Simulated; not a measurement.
Output of an unnamed-code run (abridged):

```
WARN dft: RAYON_NUM_THREADS=1 ignored (pool sized by the plan → 1); use --threads N
Pseudopotentials: kind: paw
Pseudopotential: Ti, paw, valence charge 12
Pseudopotential: S, paw, valence charge 6
Crystal: 3 atoms, lattice volume = 170.381 Å³
Basis set: ecut = 420.4159175005146 eV, 3333 PW (Γ), exchange–correlation on 48×48×240 points (8 copies of the dense FFT grid, shifted against one another)
Bands: 16, of which v1, the nominal top of the filled ones, is band 12 counted from 1 (11 counted from 0)
Symmetry: 1 space group operations
Space group: P1 (ITA 1), of the structure as read, at distance tolerance 5.5e-5 Å
k-points: 61 of 121 (time reversal used)
Initial density: superposition of atomic densities (neutral atoms: chi_scale 0, normalization atom), corrected by the library's trained network
Initial wavefunctions: pseudopotential atomic-orbital guess
Eigensolver: davidson
Functional: x = pbe(κ = 0.804, μ = 0.2195149727645171), c = pbe(β = 0.06672455060314922)
SCF iter   1: F=—  HF=-4307.386163 eV  |F-HF|=—  |Δ(HF+E_count)|=         —  Δρ=2.28e-3  dr2=4.20e-2  ethr=1.77e-3  ⟨swp⟩=8.2  Hψ=6352  notcnv=0
all-band conjugate gradients solve this SCF's bands
preconditioner: auto → none
SCF iter   2: F=—  HF=-4307.439453 eV  |F-HF|=—  |Δ(HF+E_count)|=   5.33e-2  Δρ=8.49e-3  dr2=5.98e-1  ethr=1.75e-4  ⟨swp⟩=3.5  Hψ=2448  notcnv=0
preconditioner: auto → LDOS
SCF iter   3: F=—  HF=-4307.383471 eV  |F-HF|=—  |Δ(HF+E_count)|=   5.60e-2  Δρ=9.57e-4  dr2=2.21e-3  ethr=1.75e-4  ⟨swp⟩=3.1  Hψ=1816  notcnv=0
SCF iter   4: F=—  HF=-4307.383055 eV  |F-HF|=—  |Δ(HF+E_count)|=   4.15e-4  Δρ=4.33e-4  dr2=6.89e-4  ethr=9.20e-6  ⟨swp⟩=2.4  Hψ=2012  notcnv=0
SCF iter   5: F=—  HF=-4307.382971 eV  |F-HF|=—  |Δ(HF+E_count)|=   8.42e-5  Δρ=7.72e-5  dr2=2.83e-5  ethr=2.87e-6  ⟨swp⟩=2.2  Hψ=1256  notcnv=0
SCF iter   6: F=—  HF=-4307.382961 eV  |F-HF|=—  |Δ(HF+E_count)|=   9.79e-6  Δρ=2.44e-5  dr2=1.37e-6  ethr=1.18e-7  ⟨swp⟩=2.0  Hψ=1400  notcnv=0
SCF iter   7: F=-4307.382963 eV  HF=-4307.382962 eV  |F-HF|=5.46e-8  |Δ(HF+E_count)|=   1.06e-6  Δρ=4.42e-6  dr2=2.99e-8  ethr=4.17e-10  ⟨swp⟩=5.5  Hψ=5507  notcnv=0
SCF 1 converged in 7 iterations: F = -4307.382963 eV  dr2 = 2.99e-8
SCF converged after 7 iterations
Free energy (F): -4307.382963 eV
Harris-Foulkes:  -4307.382962 eV  (|F-HF|=5.46e-8)
Internal energy: -4307.382110 eV  (E = F + TS)
E sigma→0 (E₀):  -4307.382536 eV
Entropy (-TS):   -0.000852 eV (-0.284 meV/atom)
Fermi energy:    -1.072783 eV
--- Per-component energies (eV) ---
  E_band       = -430.978741
  E_kinetic    = 488.238548
  E_local      = -9853.741440  (includes V_loc(G=0)·N_el)
  E_nonlocal   = 63.019605
  E_hartree    = 4674.633563
  E_xc         = -293.161426
  E_vxc        = -298.697937  (∫ρ·V_xc dr)
  E_paw        = -2247.208399  (= ΣΔE_a)
  E_vpaw       = -179.071752  (= ΣTr[D̂ρ^β])
  E_aug_tail   = 0.000121  (compensation charges beyond the density's cutoff)
  E_ewald      = 2860.837318
  E_smearing   = -0.000852  (= −TS)
  E_closure    = 0.000000  (closes the sum)
  Σ components = -4307.382963   (vs F -4307.382963, Δ=0.00e0)
--- Forces (eV/Å), atoms counted from 1 ---
  atom   1  Ti    -0.54877885     0.06504262     2.59113572
  atom   2  S     -0.21401024     0.07339848    -0.26507991
  atom   3  S      0.76279344    -0.13844420    -2.32610182
  max |Σ_I F_I| component: 4.60e-5 eV/Å
--- Stress (GPa, compression-positive) ---
        1.728644       0.761731      -1.145826
        0.761731       2.141527       0.257026
       -1.145826       0.257026       2.188776
  P = ⅓ Tr σ = 2.0196 GPa (20.196 kbar)
  The stress holds the Pulay correction. Without it, at fixed plane waves, as pw.x and ABINIT print it: P = 2.0165 GPa
--- Band table (eV; the first three rows and the last of 61) ---
  k-point 0: bands = ["-58.7185", "-34.9713", "-34.9430", "-34.9274", "-15.0395", "-13.3243", "-5.8858", "-4.6024", "-4.4624", "-2.4705", "-1.2902", "-1.1835", "-0.6921", "-0.4929", "0.3230", "2.6397"]
  k-point 1: bands = ["-58.7175", "-34.9699", "-34.9520", "-34.9313", "-14.9477", "-13.2960", "-5.7801", "-4.7871", "-4.4604", "-2.3200", "-1.9353", "-1.4769", "-0.6900", "-0.0908", "0.4521", "2.3926"]
  k-point 2: bands = ["-58.7149", "-34.9825", "-34.9636", "-34.9382", "-14.6928", "-13.2150", "-5.4960", "-5.2007", "-4.3785", "-3.1076", "-2.1147", "-1.9310", "-0.6320", "0.2419", "0.5894", "1.9854"]
  k-point 60: bands = ["-58.7069", "-35.0679", "-34.9690", "-34.9411", "-13.8553", "-12.8376", "-6.3349", "-5.1616", "-4.3235", "-4.0372", "-2.9665", "-2.8213", "-0.6357", "0.2778", "0.5535", "2.2754"]
```

The structure:

```
CELL_PARAMETERS angstrom
      3.42375     0.00000     0.00000
     -1.71187     2.96505     0.00000
      0.00000     0.00000    16.78371
ATOMIC_POSITIONS crystal
  Ti 0.01259 0.99556 0.49333
  S  0.33485 0.66477 0.58329
  S  0.65257 0.33967 0.42339
```

### Question
What input produced this log?

### Answer
Other spellings and defaults could give the same log, and not every line can be read from it. The input that was run (DFT, PBE, plane waves, default PAW files):

Unnamed-code input:
```yaml
crystal:
  lattice:
    - [3.423749, 0.000000, 0.000000]
    - [-1.711874, 2.965053, 0.000000]
    - [0.000000, 0.000000, 16.783707]
  atoms:
    - { symbol: Ti, position: [0.012588, -0.004437, 0.493326] }
    - { symbol: S, position: [0.334846, 0.664771, 0.583287] }
    - { symbol: S, position: [0.652566, 0.339666, 0.423388] }
basis:
  ecutwfc: 30.9 Ry
kpoints:
  mp_grid: { grid: [11, 11, 1] }
hamiltonian:
  xc: pbe
  pseudopotentials: { kind: paw }
scf:
  occupations: { method: fermi_dirac, width: 0.0037 Ry }
output:
  forces: true
  eigenvalues: true
  stress: true
```

The starting cell was generated: these elements placed on a structure prototype, without a prior relaxation; it need not be a known phase or ordering of this composition. Its atoms were displaced at random. Spin polarisation is off, so a magnetic state, if there is one, cannot be reached. Forces in this geometry exceed 1 eV/Å.

The unnamed code is a quantum-chemistry and plane-wave program.
